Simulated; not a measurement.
# Fe8N, response to strain

Base system: Fe$_{8}$N (space group I4/mmm, No. 139; a = 5.569 Å, c = 6.143 Å; ferromagnetic; a cell from a computed database, its experimental status unchecked). Axes: x, y, z lie along a, b, c of the conventional cell.

Strains are applied to the cell and any free atomic positions relax.

Method: PBEsol, no spin-orbit coupling.

Candidates:
(a) uniaxial strain ε_xx = −0.52 %
(b) tensor shear ε_yz = −2.38 %
(c) uniaxial strain ε_xx = −3.01 %
(d) isotropic strain +1.48 %

Notes on the quantities. energy relative to the base: free energy F.

Question: Order them by energy relative to the base, highest first.

Answer: (d) isotropic strain +1.48 % (+13 meV/atom), (c) uniaxial strain ε_xx = −3.01 % (+9.3 meV/atom), (b) tensor shear ε_yz = −2.38 % (+8.3 meV/atom), (a) uniaxial strain ε_xx = −0.52 % (+0.3 meV/atom)

The magnetic state is the one reached from the starting moments; the real material's order can differ, and small cells can't hold many antiferromagnetic ones. Without a gap, meshes like the base's 12×12×12 leave anisotropic stresses uncertain by several tenths of a GPa, and small strain energies with them. No phonon test of stability was made.
